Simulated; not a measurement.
Data:

```yaml
crystal:
  lattice:
    - [4.93016, 0.00000, 0.00000]
    - [0.00000, 4.93016, 0.00000]
    - [0.00000, 0.00000, 18.79633]
  atoms:
    - { symbol: Sn, position: [0.50000, 0.00000, 0.57025] }
    - { symbol: Sn, position: [0.00000, 0.50000, 0.42975] }
    - { symbol: Se, position: [0.00000, 0.00000, 0.50000] }
    - { symbol: Se, position: [0.50000, 0.50000, 0.50000] }
```

The numbers are results of PBEsol, rigid bands (plane waves, PAW, scalar-relativistic), not measurements. Condition of this run: biaxial strain -3 %. How the cell was made: a hypothetical single sheet of SnSe in the litharge structure, with vacuum along c; cell and atoms relaxed with PBEsol, then strained in the plane as said, with no further relaxation.

Problem. What in-plane conductivity effective mass do dilute electrons have at 300 K?

Solution. 1.75 mₑ.

Problem. And the band gap?

Solution. 0.62 eV at this level; semilocal functionals usually fall short of the measured gap.

Rigid bands, one relaxation time for all states, no polarons. Spin-orbit coupling is left out; it can shift and split the band edges, and so change the gap and the masses.
